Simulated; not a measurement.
Take CuAu (space group P4/mmm, No. 123; relaxed with 0.1 eV smearing) as the base.

```
CuAu
1.0
    2.86941     0.00000     0.00000
    0.00000     2.86941     0.00000
    0.00000     0.00000     3.64523
Cu Au
1 1
Cartesian
  0.00000   0.00000   0.00000
  1.43470   1.43470   1.82261
```

Cartesian axes are those of the cell as printed.

Level of theory: PBE, no spin-orbit coupling.

Perturbation: a pure shear with ε_xz = ε_zx = 0.0143, atoms relaxed at fixed cell.

Task: Predict the stress tensor and what it implies for the stiffness.

Result: Stress of the strained cell less that of the base (GPa, compression positive):
```
    0.1     0.0    -1.7
    0.0     0.1     0.0
   -1.7     0.0     0.2
```

Then −Δσ/γ with γ = 2ε = 0.0286 gives secant stiffness values (nonlinear terms included at this strain): C55 ≈ 59 GPa.

Stability against distortions was not tested. All final runs are without spin polarisation.
